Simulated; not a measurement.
Defect: interstitial H in rutile GeO2, charge state +1. The step: H moves alone to another site; the atom moves 1.59 Å along (-0.06, 0.13, -0.50) of the unit cell; the moving atom starts with neighbours O at 1.00, O at 1.97, 2 O at 2.17 Å and ends with O at 1.00, O at 1.97, 2 O at 2.17 Å. DFT values are from the program (plane-wave PAW, 420 eV unless said) in a cell of 72 host sites, spin-restricted, static, with no finite-size correction. The charge state is imposed; whether it is stable for some Fermi level was not computed. Sites that were not tried may lie lower. For the PBE band: the saddle point's order was not checked.

```json
[
 {"Level": "CHGNet universal potential (has no charge state), its own band", "Forward barrier (eV)": "0.56", "Cost of the band or of the saddle's single point": "-"},
 {"Level": "PBE, one k-point at (0.250, 0.250, 0.250), band relaxed", "Forward barrier (eV)": "0.63", "Cost of the band or of the saddle's single point": "about 10 core-minutes (a rough figure)"},
 {"Level": "PBE, a 2×2×2 k-point mesh shifted by half a step, same geometries", "Forward barrier (eV)": "0.63", "Cost of the band or of the saddle's single point": "around 80 core-seconds (rough)"},
 {"Level": "r2SCAN at 500 eV, one k-point at (0.250, 0.250, 0.250), same geometries", "Forward barrier (eV)": "(withheld)", "Cost of the band or of the saddle's single point": "roughly 50 core-seconds"}
]
```

### Question
Fill in the missing entries.

### Answer

- r2SCAN at 500 eV, one k-point at (0.250, 0.250, 0.250), same geometries, Forward barrier (eV): 0.72

The program is a quantum-chemistry and plane-wave code.
